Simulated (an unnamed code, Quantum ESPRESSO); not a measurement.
An unnamed-code input for a self-consistent single point of Sn (P-1, 2 atoms in the cell) (DFT, PBE, plane waves, default PAW files):

Unnamed-code input:
```yaml
# Sn
crystal:
  lattice:
    - [-2.91500000, 2.91500000, 1.59000000]
    - [2.91500000, -2.91500000, 1.59000000]
    - [2.91500000, 2.91500000, -1.59000000]
  atoms:
    - { symbol: Sn, position: [0.25588000, 0.74685600, 0.50216900] }
    - { symbol: Sn, position: [-0.00588000, 0.00314400, -0.00216900] }
kpoints:
  mp_grid: { grid: [8, 8, 8] }
hamiltonian:
  xc: pbe
  pseudopotentials: { kind: paw }
scf:
  occupations: { method: gaussian, width: 0.1 eV }
output:
  forces: true
  eigenvalues: true
  stress: true
```

Problem. Give the Quantum ESPRESSO input for the same structure, mesh, smearing and functional.

Solution. One input that does it (others would too):

```fortran
&CONTROL
  calculation = 'scf',
  prefix = 'scf',
  outdir = './out',
  pseudo_dir = './',
  tprnfor = .true.,
  tstress = .true.,
/
&SYSTEM
  ibrav = 0,
  nat = 2,
  ntyp = 1,
  ecutwfc = 40,
  ecutrho = 200,
  occupations = 'smearing',
  smearing = 'gaussian',
  degauss = 0.0073499,
/
&ELECTRONS
  conv_thr = 1e-10,
/
ATOMIC_SPECIES
Sn   118.7100  sn_pbe_v1.4.uspp.F.UPF
CELL_PARAMETERS {angstrom}
  -2.9150000000     2.9150000000     1.5900000000
   2.9150000000    -2.9150000000     1.5900000000
   2.9150000000     2.9150000000    -1.5900000000
ATOMIC_POSITIONS {crystal}
Sn    0.2558800000    0.7468560000    0.5021690000
Sn   -0.0058800000    0.0031440000   -0.0021690000
K_POINTS {automatic}
8 8 8  0 0 0
```

Basis, cutoffs, solver keys and any potentials are the target program's own. This input uses DFT, PBE, plane waves, GBRV 1.5 ultrasoft (PBE) pseudopotentials.

The starting cell has typed, rounded lattice constants, without a prior relaxation at this level. For this run, on top of that: atoms moved at random.
